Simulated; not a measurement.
We look at the energy of the reaction as written. Reaction: 3 cell B → cell A. A negative value means that the right-hand side lies lower.

Cell A: a sheet of composition Cu3, 3 atoms, hexagonal cell of 4.74 Å (19.4 Å²), symmetry P6/mmm within 0.02 Å, 0.0 Å thick under 16 Å of vacuum, in-plane vectors relaxed; planes from bottom to top: Cu3, all atoms in one plane; a model cell; spin state with PBE: run without spin, k-point mesh 18×18×1.
```yaml
crystal:
  lattice:
    - [4.73652, 0.00000, 0.00000]
    - [-2.36826, 4.10195, 0.00000]
    - [0.00000, 0.00000, 16.00000]
  atoms:
    - { symbol: Cu, position: [0.50000, 0.00000, 0.50000] }
    - { symbol: Cu, position: [0.00000, 0.50000, 0.50000] }
    - { symbol: Cu, position: [0.50000, 0.50000, 0.50000] }
```

Cell B: a sheet of composition Cu laid out as a (111) plane of Cu (fcc, Fm-3m), 1 atom, hexagonal cell of 2.57 Å (5.7 Å²), symmetry P6/mmm within 0.02 Å, 0.0 Å thick under 16 Å of vacuum, in-plane vectors held at the crystal's; planes from bottom to top: Cu; all atoms within 0.5 Å of the crystal's sites, in a cell too small to show a reconstruction; a model cell; spin state with PBE: run without spin, k-point mesh 22×22×1.
```yaml
crystal:
  lattice:
    - [2.56607, 0.00000, 0.00000]
    - [-1.28304, 2.22228, 0.00000]
    - [0.00000, 0.00000, 16.00000]
  atoms:
    - { symbol: Cu, position: [0.00000, 0.00000, 0.50000] }
```

Computed with an electronic-structure code (plane waves, PAW), its PAW set soft_1, cutoff 420 eV, 500 eV for r2SCAN. The structures are at rest with PBE, within the held lattices; other levels are single points on them. Neutral cells; Fermi-Dirac smearing of at most 0.10 eV in the solids, energies taken to zero width. The lattices are those relaxed with PBE or held as stated, so at other levels the solids can be strained, which adds to the spread. A dispersion term (D3(BJ), or D4 for r2SCAN) was computed beside these levels and is taken off wherever the name lacks it. Space groups of crystals are read within 0.01 Å. No zero-point or thermal terms. The cells' k-point meshes differ in density, so the last digit is unsettled. Cell A has symmetry P6/mmm within 0.02 Å and got no random move, so less symmetric positions, which may lie lower, weren't tried. Cell B has symmetry P6/mmm within 0.02 Å and got no random move, so less symmetric positions, which may lie lower, weren't tried.

### Question
Predict the value from r2SCAN.

### Answer
1.18 eV, for 3 cell B → cell A.

### Question
How does the value move with the functional?

### Answer
| Level | value (eV) | less r2SCAN |
|---|---|---|
| PBE | 1.15 | -0.03 |

The levels shown span only 0.03 eV, too little to tell them apart.

The program is an electronic-structure code.
